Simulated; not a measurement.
A computed series for MgSe: alloy series

Consider MgSe in the rock salt structure (space group Fm-3m, No. 225; a = 5.472 Å).

The other end (x = 1) is CaSe in the rock salt structure (space group Fm-3m, No. 225): 26.12 Å³/atom, gap 2.52 eV.

Ca replaces a fraction x of Mg; each row is one arrangement (x, atoms in the cell, starting space group or random), fully relaxed.

The values are results of r2SCAN, no SOC, not measurements.

Notes on the quantities. gap character: in this cell's own zone, which can be folded.

```json
[
 {"change": "base", "gap character": "–", "mixing energy": "–", "band gap": "2.48 eV", "shortest interatomic distance": "2.736 Å"},
 {"change": "x(Ca) = 0.333, 6 atoms, I4/mmm", "gap character": "indirect, Γ → X", "mixing energy": "+44 meV/atom", "band gap": "2.80 eV", "shortest interatomic distance": "2.670 Å"},
 {"change": "x(Ca) = 0.5, 8 atoms, P4/nmm", "gap character": "direct at Γ", "mixing energy": "+38 meV/atom", "band gap": "2.50 eV", "shortest interatomic distance": "2.649 Å"},
 {"change": "x(Ca) = 0.5, 8 atoms, Pmmn", "gap character": "indirect, Γ → X", "mixing energy": "+27 meV/atom", "band gap": "2.88 eV", "shortest interatomic distance": "2.719 Å"},
 {"change": "x(Ca) = 0.5, 8 atoms, I4_1/amd", "gap character": "indirect, Γ → M", "mixing energy": "+37 meV/atom", "band gap": "2.99 eV", "shortest interatomic distance": "2.686 Å"},
 {"change": "x(Ca) = 0.667, 6 atoms, I4/mmm", "gap character": "indirect, Γ → M", "mixing energy": "+42 meV/atom", "band gap": "2.62 eV", "shortest interatomic distance": "2.780 Å"},
 {"change": "x(Ca) = 0.75, 8 atoms, Cmmm", "gap character": "direct at Γ", "mixing energy": "+27 meV/atom", "band gap": "2.67 eV", "shortest interatomic distance": "2.836 Å"},
 {"change": "x(Ca) = 0.75, 8 atoms, Pmmm", "gap character": "indirect, Γ → X", "mixing energy": "+29 meV/atom", "band gap": "2.65 eV", "shortest interatomic distance": "2.817 Å"}
]
```

These are small ordered cells, not random alloys; other orderings at the same x differ. No phonon test of stability was made. k-point labels follow each cell's own Brillouin zone.
